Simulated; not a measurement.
ZrN with two functionals, tensor shear ε_xz = −1.80 %

Start from ZrN in the rock salt structure (space group Fm-3m, No. 225; a = 4.596 Å; relaxed with 0.1 eV smearing). Axes: x, y, z lie along the cube axes.

(Cell as relaxed with PBE.)

Levels (PAW, earlier PAW set): PBE (420 eV, no spin-orbit coupling); r2SCAN (500 eV, spin-orbit coupling left out).

Each level relaxes its own structure.

```
base                      PBE    r2SCAN
-------------------  --------  --------
volume per atom      12.13 Å³  12.06 Å³
lattice parameter a   4.596 Å   4.587 Å
band gap                 zero      zero
```

Perturbation: a pure shear with ε_xz = ε_zx = -0.0180; the atoms relax in the strained cell.

| quantity | PBE | r2SCAN |
|---|---|---|
| shortest interatomic distance | 2.298 Å | … |
| energy relative to the base (free energy F) | +5.9 meV/atom | … |
| pressure (mean of the normal stresses, compression positive) | 0.1 GPa | … |

Q: Given the PBE results, estimate those of r2SCAN.

A: 
- shortest interatomic distance, r2SCAN: 2.293 Å
- energy relative to the base (free energy F), r2SCAN: +6.3 meV/atom
- pressure (mean of the normal stresses, compression positive), r2SCAN: 0.1 GPa

PBE's shortest interatomic distance lies 0.0044 Å above r2SCAN's (0.2 %); PBE's energy relative to the base lies 0.4 meV/atom below r2SCAN's; the two agree on the pressure. Neither level is exact; r2SCAN is the comparison here, not a measurement.

No phonon test of stability was made. All final runs are without spin polarisation. An odd electron count without spin: ZrN.
